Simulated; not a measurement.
# Point defect Se_C in 3C silicon carbide

Computed with PBE, PAW (plane waves to 420 eV). A 2×2×2 supercell of 64 sites was used; the energies come from a 2×2×2 shifted sampling of its zone. Site at the start: the C site. Finite-size correction: monopole term and site-potential alignment. Dielectric constants: PBE linear response of the host. Host gap at this level: 1.37 eV. Finite-size and sampling errors can reach tenths of an eV here. The semilocal functional narrows the gap, so deep levels can fall outside it. Spin–orbit coupling is left out. Each state is the lowest found from its start.

| charge | moment (μB) | largest move off a lattice site (Å) | image correction with alignment (eV) |
|---|---|---|---|
| +2 | not spin-polarised | 0.35 | 1.42 |
| +1* | 1.0 | 0.38 | – |
| 0* | not spin-polarised | 0.40 | – |
| −1* | 1.0 | 0.40 | – |

* At this level the carrier isn't localised at the defect: at charge +1 electrons occupy the conduction band; at charge 0 electrons occupy the conduction band; at charge −1 electrons occupy the conduction band. Such a state is shallow or no state of the defect, and this cell gives it no level.

Flagged in the runs: a doubtful potential alignment.
